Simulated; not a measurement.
A user runs the unnamed code on the (100) slab of FeO (cut from a parent of space group no. 225; 8 atoms in the cell) and asks whether the run is sound. The aim is a self-consistent single point with DFT, PBE, plane waves, PAW files.

Cell that was meant: a = 3.0399 Å, b = 4.2991 Å, c = 16.3936 Å, α = 90.00°, β = 90.00°, γ = 135.00°.

Part of the input:

Unnamed-code input:
```yaml
    - { symbol: O, position_ang: [-1.519956, 1.519956, 11.393601] }
basis:
  ecutwfc: 420.0
  ecutrho_ratio: 2
kpoints:
  mp_grid:
    grid: [11, 11, 1]
```

Output, abridged:

```
WARN basis.ecutrho_ratio = 2 (ecutrho = 840 eV) is below the records' recommended cutoff
   [... lines left out ...]
Symmetry: 16 space group operations
Space group: P4/nmm (ITA 129), of the structure as read, at distance tolerance 5.3e-5 Å
Magnetic group: BNS 129.411 (UNI 1071), of the structure as read, at distance tolerance 5.3e-5 Å
k-points: 21 of 121
Initial density: superposition of atomic densities (neutral atoms: chi_scale 0, normalization atom)
Starting moments: Σ|m| = 16 μB on 4 of 8 sites
Initial wavefunctions: pseudopotential atomic-orbital guess
Eigensolver: davidson
Functional: x = pbe(κ = 0.804, μ = 0.2195149727645171), c = pbe(β = 0.06672455060314922)
SCF iter   1: F=—  HF=-20191.610270 eV  |F-HF|=—  |Δ(HF+E_count)|=         —  Δρ=6.38e-2 (↑6.38e-2 ↓5.27e-2)  dr2=2.08e1  dr2_m=5.66e-1  M=16.149 μB ∫|m|=16.187 μB  β_m=0.30  ethr=3.10e-3  ⟨swp⟩=6.7  Hψ=10737  notcnv=0  defer=26
Mixer restart at iter 1: flushing history
all-band conjugate gradients solve this SCF's bands
preconditioner: auto → LDOS
   [... lines left out ...]
SCF iter  12: F=—  HF=-20187.747798 eV  |F-HF|=—  |Δ(HF+E_count)|=   5.57e-8  Δρ=1.95e-6 (↑1.95e-6 ↓1.91e-6)  dr2=1.08e-8  dr2_m=1.35e-9  M=16.015 μB ∫|m|=16.086 μB  β_m=0.86  ethr=1.63e-10  ⟨swp⟩=2.0  Hψ=4336  notcnv=0  defer=276
SCF iter  13: F=-20187.747798 eV  HF=-20187.747798 eV  |F-HF|=9.98e-8  |Δ(HF+E_count)|=   2.53e-9  Δρ=1.58e-6 (↑3.70e-7 ↓1.58e-6)  dr2=7.11e-9  dr2_m=8.82e-10  M=16.015 μB ∫|m|=16.086 μB  ethr=1.23e-11  ⟨swp⟩=11.6  Hψ=13488  notcnv=0
SCF 1 converged in 13 iterations: F = -20187.747798 eV  dr2 = 7.11e-9
this state was not tested for a lower state beside it, because too few of the mixer's solves of this state at the end of the SCF gave a reading for the test …
Magnetization: 16.0154 μB (52.0077 up, 35.9923 down)
Absolute magnetization: 16.0856 μB (∫|ρ↑−ρ↓|, with the PAW one-centre terms)
Spin contamination: 0.0454 ħ² per cell (⟨S²⟩ above its minimum at these occupations)
   [... lines left out ...]
Free energy (F): -20187.747798 eV
Fermi energy:    6.171654 eV
   [... lines left out ...]
  P = ⅓ Tr σ = -2.1861 GPa (-21.861 kbar)
  The stress holds the Pulay correction, which leaves out the density cutoff's part. Without it, at fixed plane waves, as pw.x and ABINIT print it …
settings of this run that can trade accuracy for cost: basis.ecutrho_ratio < 4. Do not mix this run's numbers with those of runs without the same settings …
```

Problem. Is this run sound? If not, what is wrong?

Solution. The run is not sound. The fault is a density cutoff or grid that is too coarse. The density and potential grid has to resolve products of orbitals and any augmentation charge. To fix it, restore the density cutoff. The run converged in 13 iterations without an error; against the sound input the free energy goes down by 3.9 meV/atom, the largest force hardly changes (0.717 to 0.718 eV/Å) and the size of the net moment stays at 2.00 μB/atom. The full log also holds (shortened here): “WARN basis.ecutrho_ratio = 2 (ecutrho = 840 eV) is below the records' recommended cutoff”.

The sound input it was made from differs as follows (other fixes are possible):
```diff
-  ecutrho_ratio: 2
```

With that input, the run converged in 13 iterations: free energy E − TS (on the zero of these files) -20187.7166 eV; Fermi level (on the code's own zero) 6.17 eV; pressure averaged over the cell with its vacuum -2.54 GPa; largest force (vector length) 0.717 eV/Å; size of the cell's spin moment 16.02 μB (DFT, PBE, plane waves, PAW files).

On the sound input: the starting cell comes from a database of computed structures (which also holds hypothetical and non-ambient phases and stackings), without a prior relaxation at this level. The slab is cut from that crystal, and its faces are unrelaxed. Its lattice was rescaled in the plane by a random factor within 2.5 % of one. The magnetic order is ferromagnetic, as set at the start, whereas bulk FeO is an antiferromagnet at low temperature; other orders were not searched systematically.

These are the values that this program gave, and no reference: magnetic slabs can end in a higher state.
